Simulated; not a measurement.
Base system: C in the diamond structure (space group Fd-3m, No. 227; a = 3.5538 Å). Axes: x, y, z lie along the cube axes.

Level of theory: DFT with PBEsol, PAW potentials and a 420 eV plane-wave cutoff, without spin-orbit coupling.

One thing is altered: a pure shear with ε_xy = ε_yx = 0.0200, atoms relaxed at fixed cell.

**Question.** Predict the stress tensor and what it implies for the stiffness.

**Answer.** Stress of the strained cell less that of the base (GPa, compression positive):
```
   1.07  -22.97    0.00
 -22.97    1.07    0.00
   0.00    0.00    0.09
```

Then −Δσ/γ with γ = 2ε = 0.0400 gives secant stiffness values (nonlinear terms included at this strain): C66 ≈ 574 GPa.

As a check, the harmonic strain energy −½ V₀ Δσ:ε is 16 meV/atom; the computed energy rise is 16 meV/atom.

No phonon test of stability was made.
